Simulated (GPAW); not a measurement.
GPAW run on InHO2 (Pmn2_1, 8 atoms in the cell): self-consistent single point.

Computed with PBEsol, GPAW PAW datasets PBEsol (made by gpaw-setup) (plane waves; GPAW).

```
InHO2
1.0
    3.29850     0.00000     0.00000
    0.00000     4.59052     0.00000
    0.00000     0.00000     5.30213
In H O
2 2 4
Direct
  0.00000   0.72794   0.00035
  0.50000   0.27206   0.50035
  0.00000   0.80110   0.47911
  0.50000   0.19890   0.97911
  0.00000   0.52282   0.63851
  0.50000   0.47718   0.13851
  0.00000   0.98158   0.36403
  0.50000   0.01842   0.86403
```

Reference input (self-consistent single point, DFT LDA (Perdew-Wang 92), plane waves, GPAW PAW datasets LDA (gpaw-data 1.0.1)): mode = pw; ecut = 950 eV; xc = LDA; kpts = 7 5 4; mesh shift (steps) = 0 0 0; occupations.name = fermi-dirac; occupations.width = 0.01 eV; nbands = -8; convergence.density = 1e-05 e/electron; convergence.bands = -6; symmetry.symmorphic = false; symmetry.tolerance = 0.0005. This run's input differs from it in these lines:

```diff
@@ -19,3 +19,3 @@
 calc = GPAW(mode={'name': 'pw', 'ecut': 950},
-            xc='LDA',
+            xc='PBEsol',
             kpts={'size': (7, 5, 4), 'gamma': True},
```

Its files differ too (potentials: GPAW PAW datasets PBEsol (made by gpaw-setup)).

The program printed (abridged):

```
     iter     time        total  log10-change:
                         energy   eigst   dens
iter:   1 --:--:--   -51.942743   +0.09
iter:   2 --:--:--   -50.520918   -1.00  -0.93
iter:   3 --:--:--   -46.830086   -0.52  -0.98
iter:   4 --:--:--   -46.745819   -1.12  -1.32
iter:   5 --:--:--   -46.714014   -2.09  -1.46
iter:   6 --:--:--   -46.752002   -1.74  -1.96
iter:   7 --:--:--   -46.687467   -2.54  -1.95
iter:   8 --:--:--   -46.691735   -2.90  -2.49
iter:   9 --:--:--   -46.689264c  -2.86  -2.60
iter:  10 --:--:--   -46.685556c  -3.67  -2.62
iter:  11 --:--:--   -46.685573c  -4.98  -3.36
iter:  12 --:--:--   -46.685726c  -4.65  -3.43
iter:  13 --:--:--   -46.685546c  -5.01  -3.27
iter:  14 --:--:--   -46.685545c  -5.98  -4.00
iter:  15 --:--:--   -46.685548c  -6.46  -4.18
iter:  16 --:--:--   -46.685546c  -6.73  -4.14
iter:  17 --:--:--   -46.685546c  -7.28  -4.80
iter:  18 --:--:--   -46.685546c  -7.48c -4.66
iter:  19 --:--:--   -46.685546c  -9.37c -5.27c
Converged after 19 iterations.

Dipole moment: (-0.000000, -0.000000, 1.309594) |e|*Ang

Energy contributions relative to reference atoms: (reference = -327965.575017)

Kinetic:        +89.362474
Potential:      -85.085109
External:        +0.000000
XC:             -51.798348
Entropy (-ST):   -0.000000
Local:           +0.835438
SIC:             +0.000000
--------------------------
Free energy:    -46.685546
Extrapolated:   -46.685546

Showing only first 2 kpts
 Kpt  Band  Eigenvalues  Occupancy
  0    24      4.31507    2.00000
  0    25      4.39043    2.00000
  0    26      6.29677    0.00000
  0    27     11.14014    0.00000

  1    24      4.29533    2.00000
  1    25      4.30576    2.00000
  1    26      7.35806    0.00000
  1    27     10.58864    0.00000

Fermi level: 4.82474

Gap: 1.906 eV
Transition (v -> c):
   [... lines left out ...]
  2 H     0.00000   -0.40847    0.32416
  3 H     0.00000    0.40847    0.32416
  4 O     0.00000    0.00985   -0.04959
  5 O     0.00000   -0.00985   -0.04959
  6 O     0.00000    0.44942   -0.28462
  7 O     0.00000   -0.44942   -0.28462

Stress tensor:
     0.006650     0.000000     0.000000
     0.000000    -0.001753     0.000000
     0.000000     0.000000     0.000124
Stress (GPa, Voigt): [ 1.0655 -0.2808  0.0199  0.      0.      0.    ]
```

The run converged in 19 iterations. GPAW prints stress with tension positive. Against the reference run the largest force goes from 0.674 to 0.532 eV/Å and the gap on the mesh goes from 1.875 to 1.906 eV.

At such cutoffs GPAW's stress carries a finite-basis (Pulay) error, which enters relaxed cells too; its log prints stress with tension positive.

The starting cell comes from a database of computed structures (which also holds hypothetical and non-ambient phases and stackings), without a prior relaxation at this level.

Cost on one core of a shared machine: roughly 90 s.
